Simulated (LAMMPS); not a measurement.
MD of CuAu at zero pressure over temperature, 4312 atoms; each row names its start. The crystal starts are L1_0, but with this potential the two-atom tetragonal cell turns cubic: all solid rows from the crystal are the CsCl type (B2), not the L1_0 phase of real CuAu.

Model: classical MD, pair style eam, the elements' _u3.eam files (universal-3 set of Foiles, Baskes and Daw); code LAMMPS.

| T (K), start | state | volume | enthalpy | first peak of g(r), Au-Cu | coordination number of Au by Cu | D(Au) | D(Cu) |
|---|---|---|---|---|---|---|---|
| 100, crystal | solid that has left the starting structure; no diffusion seen in 30 ps | 14.5307 ± 0.0001 Å³/atom | -3.7908 ± 0.0001 eV/atom | 2.66 Å, height 17.6 | 8.0 (counted to 3.66 Å) | - | - |
| 300, crystal | solid that has left the starting structure; no diffusion seen in 30 ps | 14.6483 ± 0.0001 Å³/atom | -3.7380 ± 0.0001 eV/atom | 2.66 Å, height 10.2 | 8.00 (counted to 3.78 Å) | - | - |
| 540, crystal | solid that has left the starting structure; no diffusion seen in 30 ps | 14.8053 ± 0.0003 Å³/atom | -3.6735 ± 0.0001 eV/atom | 2.66 Å, height 7.5 | 8.0 (counted to 3.82 Å) | - | - |
| 720, crystal | solid that has left the starting structure; no diffusion seen in 30 ps | 14.9337 ± 0.0002 Å³/atom | -3.6239 ± 0.0001 eV/atom | 2.65 Å, height 6.4 | 8.00 (counted to 3.94 Å) | - | - |
| 900, crystal | solid that has left the starting structure; no diffusion seen in 30 ps | 15.0730 ± 0.0004 Å³/atom | -3.5727 ± 0.0001 eV/atom | 2.64 Å, height 5.7 | 8.0 (counted to 3.90 Å) | - | - |
| 1080, crystal | solid that has left the starting structure; no diffusion seen in 30 ps | 15.2264 ± 0.0005 Å³/atom | -3.5195 ± 0.0001 eV/atom | 2.64 Å, height 5.1 | 8.0 (counted to 3.94 Å) | - | - |
| 1260, crystal | solid that has left the starting structure; no diffusion seen in 30 ps | 15.3992 ± 0.0009 Å³/atom | -3.4634 ± 0.0002 eV/atom | 2.64 Å, height 4.7 | 8.00 (counted to 3.90 Å) | - | - |
| 1440, crystal | liquid | 15.95 ± 0.10 Å³/atom | -3.33 ± 0.02 eV/atom | 2.60 Å, height 2.9 | 6.86 (counted to 3.70 Å) | (3.5 ± 0.1) × 10^-5 cm²/s | (3.93 ± 0.09) × 10^-5 cm²/s |
| 660, melt | slow or partial motion within 60 ps, no clear phase | 15.168 ± 0.003 Å³/atom | -3.5630 ± 0.0006 eV/atom | 2.65 Å, height 4.0 | 7.18 (counted to 3.66 Å) | - | - |
| 840, melt | liquid | 15.371 ± 0.002 Å³/atom | -3.5005 ± 0.0004 eV/atom | 2.64 Å, height 3.6 | 7.10 (counted to 3.66 Å) | (4.7 ± 0.2) × 10^-6 cm²/s | (5.5 ± 0.2) × 10^-6 cm²/s |
| 1080, melt | liquid | 15.675 ± 0.002 Å³/atom | -3.4136 ± 0.0003 eV/atom | 2.62 Å, height 3.2 | 7.06 (counted to 3.70 Å) | (1.51 ± 0.07) × 10^-5 cm²/s | (1.70 ± 0.01) × 10^-5 cm²/s |
| 1200, melt | liquid | 15.824 ± 0.002 Å³/atom | -3.3730 ± 0.0003 eV/atom | 2.62 Å, height 3.0 | 6.87 (counted to 3.66 Å) | (2.10 ± 0.01) × 10^-5 cm²/s | (2.43 ± 0.03) × 10^-5 cm²/s |
| 1320, melt | liquid | 15.978 ± 0.001 Å³/atom | -3.3321 ± 0.0003 eV/atom | 2.62 Å, height 2.9 | 6.92 (counted to 3.70 Å) | (2.85 ± 0.06) × 10^-5 cm²/s | (3.16 ± 0.07) × 10^-5 cm²/s |
| 1500, melt | liquid | 16.213 ± 0.003 Å³/atom | -3.2720 ± 0.0006 eV/atom | 2.60 Å, height 2.7 | 6.91 (counted to 3.74 Å) | (3.9 ± 0.1) × 10^-5 cm²/s | (4.5 ± 0.1) × 10^-5 cm²/s |
| 1680, melt | liquid | 16.451 ± 0.003 Å³/atom | -3.2133 ± 0.0003 eV/atom | 2.59 Å, height 2.6 | 6.68 (counted to 3.70 Å) | (5.02 ± 0.08) × 10^-5 cm²/s | (6.0 ± 0.1) × 10^-5 cm²/s |

Caution (row 1440, crystal): enthalpy drifts during the constant-pressure average: the crystal melts during it, so the volume and enthalpy of this row mix crystal and liquid and aren't the liquid's own.

Caution (rows 1440, crystal; 840, melt; 1080, melt; 1200, melt; 1320, melt; 1500, melt; 1680, melt): a run this short can hold a crystal over, or a liquid under, the potential's own melting point, which these runs don't give.

Fit an Arrhenius law to the diffusion of Au in the liquid. ln D against 1/T from 840 to 1680 K gives an activation energy of 0.34 eV and D0 = 0.00056 cm²/s.

Fit an Arrhenius law to the diffusion of Cu in the liquid. ln D against 1/T from 840 to 1680 K gives an activation energy of 0.34 eV and D0 = 0.00066 cm²/s.

States go by the mean squared displacement: a species diffuses where it passes 1.5 Å², still rises and gives D over 1e-6 cm²/s; a crystal has left its structure where atoms lie 0.35 Å off their sites on average or a cubic box changes its shape by 3 %, or the axial ratios of another lie 8 % off the starting cell's, which the potential's own relaxation can also do.

Errors of D are the spread over four groups of atoms in one short run; a floor of about 5 %, a picked value, is safer.

Errors shown are sampling errors alone.
